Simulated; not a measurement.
A computed series for KNbO3: response to strain

The reference is KNbO3 in the cubic perovskite structure (space group Pm-3m, No. 221).

```xyz
5
Lattice="3.9865 0.0000 0.0000 0.0000 3.9865 0.0000 0.0000 0.0000 3.9865" Properties=species:S:1:pos:R:3 pbc="T T T"
K      0.0000     0.0000     0.0000
Nb     1.9932     1.9932     1.9932
O      0.0000     1.9932     1.9932
O      1.9932     1.9932     0.0000
O      1.9932     0.0000     1.9932
```

Cartesian axes are those of the cell as printed.

Strains are applied to the cell and any free atomic positions relax; under biaxial strain the out-of-plane vector relaxes too; under stress the whole cell relaxes.

Computed with DFT with PBEsol, PAW potentials and a 420 eV plane-wave cutoff, no SOC.

Notes on the quantities. energy relative to the base: free energy F.

```json
[
 {"variant": "base", "energy relative to the base": "0 meV/atom", "gap character": "indirect, R → Γ", "smallest direct gap": "2.18 eV", "volume per atom": "12.67 Å³"},
 {"variant": "biaxial strain +2.70 %, plane normal [001], relaxed out of plane", "energy relative to the base": "+25 meV/atom", "gap character": "indirect, A → Γ", "smallest direct gap": "2.07 eV", "volume per atom": "13.24 Å³"},
 {"variant": "isotropic strain +1.92 %", "energy relative to the base": "+23 meV/atom", "gap character": "indirect, R → Γ", "smallest direct gap": "2.08 eV", "volume per atom": "13.41 Å³"},
 {"variant": "tensor shear ε_yz = −1.62 %", "energy relative to the base": "…", "gap character": "indirect, T → Γ", "smallest direct gap": "2.07 eV", "volume per atom": "12.67 Å³"},
 {"variant": "uniaxial stress, 1 GPa tension along x", "energy relative to the base": "+0.1 meV/atom", "gap character": "indirect, A → Γ", "smallest direct gap": "2.18 eV", "volume per atom": "12.69 Å³"},
 {"variant": "tensor shear ε_xy = +0.79 %", "energy relative to the base": "+1.0 meV/atom", "gap character": "indirect, T → Γ", "smallest direct gap": "2.13 eV", "volume per atom": "12.67 Å³"},
 {"variant": "uniaxial stress, 2 GPa tension along x", "energy relative to the base": "+0.4 meV/atom", "gap character": "indirect, A → Γ", "smallest direct gap": "2.17 eV", "volume per atom": "12.72 Å³"}
]
```

What belongs in the blanks?


- tensor shear ε_yz = −1.62 %, energy relative to the base: +3.9 meV/atom

Beyond what the load breaks, stability against distortions was not tested. Many cubic perovskites are stable only at high temperature; tilts and polar distortions were not tested. This is not the structure that KNbO3 has at room temperature and ambient pressure. k-point labels follow each cell's own Brillouin zone.
